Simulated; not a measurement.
The reference is Sc in the hcp (Mg type) structure (space group P6_3/mmc, No. 194; a = 3.318 Å, c = 5.186 Å; relaxed with 0.1 eV smearing). Axes: x lies along a and z along c of the hexagonal cell.

Calculations: unnamed code, PBE, PAW, cutoff 420 eV, no spin-orbit coupling.

For the base:

- Shortest interatomic distance = 3.224 Å
- Pressure = 0.0 GPa

The change: the cell is compressed by 1.50 % along x with no lateral relaxation, atoms relaxed at fixed cell.

Question: What does the calculation give for the shortest interatomic distance after the change?

Answer: The shortest interatomic distance shrinks by 0.011 Å to 3.213 Å.

Question: Estimate the effect on the pressure.

Answer: The pressure (mean of the normal stresses, compression positive) goes from zero to 0.9 GPa.

Question: What does the calculation give for the energy relative to the base after the change?

Answer: The energy rises by 1.8 meV/atom.

The cells carry an imposed strain or load. Stability against distortions was not tested. All final runs are without spin polarisation.
